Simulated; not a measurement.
A geometry from early in the relaxation of Au on the 1x1 (101) surface of anatase TiO2 (cut with top plane O), one in a 2x1 cell, started at the site 'hollow O-O-O over O at depth 4.4 Å'.

Host crystal: anatase TiO2, with a band gap (PBE, scalar-relativistic without spin-orbit coupling).

```yaml
crystal:
  lattice:
    - [7.59752, 0.00000, 0.00000]
    - [1.89938, 5.20899, 0.00000]
    - [0.00000, 0.00000, 28.50000]
  atoms:
    - { symbol: O, position: [0.14089, 0.43645, 0.33526] }
    - { symbol: O, position: [0.64089, 0.43645, 0.33526] }
    - { symbol: Ti, position: [0.06428, 0.74287, 0.36727] }
    - { symbol: Ti, position: [0.56428, 0.74287, 0.36727] }
    - { symbol: O, position: [0.28898, 0.84409, 0.35911] }
    - { symbol: O, position: [0.78898, 0.84409, 0.35911] }
    - { symbol: O, position: [0.46828, 0.12690, 0.38395] }
    - { symbol: O, position: [0.96828, 0.12690, 0.38395] }
    - { symbol: Ti, position: [0.19890, 0.20438, 0.38398] }
    - { symbol: Ti, position: [0.69890, 0.20438, 0.38398] }
    - { symbol: O, position: [0.11103, 0.55589, 0.41952] }
    - { symbol: O, position: [0.61103, 0.55589, 0.41952] }
    - { symbol: O, position: [0.21927, 0.12291, 0.45736] }
    - { symbol: O, position: [0.71927, 0.12291, 0.45736] }
    - { symbol: Ti, position: [0.13521, 0.45918, 0.48977] }
    - { symbol: Ti, position: [0.63521, 0.45918, 0.48977] }
    - { symbol: O, position: [0.36508, 0.53968, 0.49123] }
    - { symbol: O, position: [0.86508, 0.53968, 0.49123] }
    - { symbol: O, position: [0.04246, 0.83018, 0.50877] }
    - { symbol: O, position: [0.54246, 0.83018, 0.50877] }
    - { symbol: Ti, position: [0.27233, 0.91067, 0.51023] }
    - { symbol: Ti, position: [0.77233, 0.91067, 0.51023] }
    - { symbol: O, position: [0.18827, 0.24694, 0.54264] }
    - { symbol: O, position: [0.68826, 0.24694, 0.54264] }
    - { symbol: O, position: [0.29651, 0.81396, 0.58048] }
    - { symbol: O, position: [0.79651, 0.81396, 0.58048] }
    - { symbol: Ti, position: [0.20863, 0.16547, 0.61602] }
    - { symbol: Ti, position: [0.70863, 0.16547, 0.61602] }
    - { symbol: O, position: [0.43926, 0.24295, 0.61605] }
    - { symbol: O, position: [0.93926, 0.24295, 0.61605] }
    - { symbol: O, position: [0.11856, 0.52576, 0.64089] }
    - { symbol: O, position: [0.61856, 0.52576, 0.64089] }
    - { symbol: Ti, position: [0.34325, 0.62698, 0.63273] }
    - { symbol: Ti, position: [0.84325, 0.62698, 0.63273] }
    - { symbol: O, position: [0.26665, 0.93340, 0.66474] }
    - { symbol: O, position: [0.76665, 0.93340, 0.66474] }
    - { symbol: Au, position: [0.02683, 0.89267, 0.70053] }
```

Slab: 37 atoms, 9.4 Å thick at the start under the adsorbate (thin: gaps and levels are the slab's own); k 3x4x1, smearing 0.01 eV, dipole-corrected; one frame; no symmetry held; spin-polarised, no spin-orbit, no U, no dispersion correction.

Problem. Which of the free atoms feel forces over three tenths of the largest in PBE, and what are they? Held atoms (counted from 1): 1, 2, 3, 4, 5, 6, 7, 8, 9, 10, 11, 12, 13, 14.

Solution. 

```
atom  Fx (eV/Å)     Fy     Fz
----  ---------  -----  -----
Ti27       0.35   0.84  -1.55
Ti28      -0.33   1.00  -1.44
Au37       0.01   0.44   1.56
Ti33       0.52  -1.15  -0.92
Ti34      -0.48  -1.13  -0.88
O35        0.57   0.21   1.22
O36       -0.60   0.22   1.18
O31       -0.01  -0.49  -0.42
```
